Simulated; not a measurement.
A working input for La₃Cd₂As₆ (C2/m, 22 atoms in the cell) (DFT, LDA (PW92), plane waves, default PAW files made with PBE):

Input:
```yaml
# La3(CdAs3)2
crystal:
  lattice:
    - [11.049635, -2.080984, 0.000000]
    - [11.049635, 2.080984, 0.000000]
    - [-2.373899, 0.000000, 12.304351]
  atoms:
    - { symbol: La, position_ang: [2.329981, 0.000000, 0.460183] }
    - { symbol: La, position_ang: [17.395390, -0.000000, 11.844168] }
    - { symbol: La, position_ang: [0.756470, 0.000000, 8.638885] }
    - { symbol: La, position_ang: [18.968901, 0.000000, 3.665466] }
    - { symbol: La, position_ang: [1.538123, 0.000000, 4.509545] }
    - { symbol: La, position_ang: [18.187248, -0.000000, 7.794806] }
    - { symbol: Cd, position_ang: [3.430724, 0.000000, 11.008703] }
    - { symbol: Cd, position_ang: [16.294647, 0.000000, 1.295648] }
    - { symbol: Cd, position_ang: [4.125409, -0.000000, 7.402298] }
    - { symbol: Cd, position_ang: [15.599962, 0.000000, 4.902053] }
    - { symbol: As, position_ang: [7.089947, 0.000000, 1.371935] }
    - { symbol: As, position_ang: [12.635424, -0.000000, 10.932416] }
    - { symbol: As, position_ang: [5.662987, 0.000000, 9.581398] }
    - { symbol: As, position_ang: [14.062384, -0.000000, 2.722953] }
    - { symbol: As, position_ang: [6.308991, -0.000000, 5.465593] }
    - { symbol: As, position_ang: [13.416380, -0.000000, 6.838758] }
    - { symbol: As, position_ang: [11.049635, 0.000000, 0.000000] }
    - { symbol: As, position_ang: [-0.409130, -0.000000, 2.177870] }
    - { symbol: As, position_ang: [20.134501, 0.000000, 10.126481] }
    - { symbol: As, position_ang: [10.250348, -0.000000, 4.291758] }
    - { symbol: As, position_ang: [9.475023, -0.000000, 8.012593] }
    - { symbol: As, position_ang: [-1.186950, 0.000000, 6.152176] }
kpoints:
  mp_grid:
    grid: [3, 3, 1]
hamiltonian:
  xc: lda
  pseudopotentials:
    kind: paw
scf:
  occupations:
    method: methfessel_paxton
    width: 0.2 eV
output:
  forces: true
  eigenvalues: true
  stress: true
```

The run converged in 11 iterations: free energy E − TS (on the zero of these files) -126230.4211 eV; Fermi level (on the code's own zero) 10.92 eV; pressure -6.29 GPa; largest force (vector length) 0.466 eV/Å. Each of these slips is then made, one at a time:

(1)
```diff
+magnetization:
+  spin_orbit: true
```

(2) The atomic positions shrink with the cell (fractional coordinates kept); only the lattice lines are shown.
```diff
-    - [11.049635, -2.080984, 0.000000]
-    - [11.049635, 2.080984, 0.000000]
-    - [-2.373899, 0.000000, 12.304351]
+    - [5.847215, -1.101209, 0.000000]
+    - [5.847215, 1.101209, 0.000000]
+    - [-1.256213, 0.000000, 6.511182]
```

(3)
```diff
-    method: methfessel_paxton
-    width: 0.2 eV
+    method: fixed
```

**Question.** What happens in each case?

**Answer.** 
(1) Spin-orbit coupling without the non-collinear switch. The program stopped before any SCF iteration, with the message: Error: inconsistent input (magnetization.spin_orbit, magnetization.noncollinear): true requires noncollinear: true — spin–orbit coupling acts on 2-spinor wavefunctions; set both flags.

(2) Cell lengths in the wrong unit (bohr against Å). The run converged in 15 iterations without an error; against the sound input the free energy rises by 79.8 eV/atom, the pressure goes from -6.29 to 6650 GPa and the largest force goes from 0.466 to 109.3 eV/Å. At such short distances the PAW spheres overlap strongly and the frozen cores no longer hold, so these values show the slip but aren't a physical equation of state.

(3) Fixed (insulator-type) occupations where the bands overlap slightly (by about 0.02 eV in the sound run, at this level and on this mesh). The run converged in 11 iterations without an error; against the sound input the free energy rises by 3.8 meV/atom, the pressure stays near -6.23 GPa while the zz stress (positive for compression) goes from -6.62 to -6.21 GPa and the largest force goes from 0.466 to 0.596 eV/Å. The full log also holds (shortened here): “WARN: iter 1: σ=0 fill of 163 bands saw a band overlap (occupied 11.0670 eV > unoccupied 10.9774 eV) — on an unconverged iterate often a transient of an (band_overlap_at_count)”.

The starting cell comes from a database of published, mostly measured structures (it also holds non-ambient and calculated ones), without a prior relaxation at this level. Its lattice was rescaled by a random factor within 2.5 % of one. In the base run, with a pressure of about -6 GPa the cell is away from its equilibrium volume at this level. The program's pressure includes its estimate of the finite-basis (Pulay) stress. Without a gap this mesh is coarse (it stands for a supercell whose shortest vector is 12 Å).

Left out of this page: 1 run of the series unsound by tests on forces, stress, charge or solver warnings; 3 runs of the series outside the window shown, repeating another row's setting, or not comparable.
